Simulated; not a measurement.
Adsorption energy and surface dipole of H2 on the 1x1 (11-20) surface of corundum (cut with top plane 3 O), one in a 1x1 cell, started at the site 'top O #2', worked from the runs' numbers; total energies count from the potentials' own zero.

Host crystal: corundum, with a band gap (PBE, scalar-relativistic without spin-orbit coupling).

These are PBE with D3(BJ) dispersion (plane waves to 420 eV, PAW) values and carry that method's errors.

Model: 32-atom slab, 6.6 Å thick at the start under the adsorbate (thin: gaps and levels are the slab's own), 4x3x1 mesh, Fermi-Dirac 0.01 eV, dipole correction, 13 atoms held, the rest relaxed; no symmetry held; no spin, no spin-orbit, no U. At the end the molecule has moved 2.3 Å sideways from its start and sits intact (H–H 0.78 Å) at a surface Al atom (H–Al 2.00 Å, nearest O 2.65 Å). In D3-corrected PBE it is, or lies within 0.03 eV of, the lowest of the starts that converged.

```csv
quantity,value
slab with the adsorbate,-16737.322 eV
"clean slab, same cell and mesh",-16705.233 eV
"reference, H2(g)",-31.747 eV
area of the cell,36.44 Å²
change of the step from the bottom to the top vacuum level,-0.509 eV
```

Task: What is the adsorption energy against this reference?

Result: E(slab + adsorbate) − E(slab) − E(reference) = -0.34 eV, so in this state the adsorbate is more stable than in the reference, at a coverage of 2.74 a nm².

Task: What dipole does adsorption add to the slab along the outward normal (Helmholtz relation, ε₀ = 0.005526 e/(V·Å))?

Result: p = −ε₀·A·ΔV = 0.103 e·Å = 0.49 D; its positive end points to the vacuum, which lowers the vacuum level.
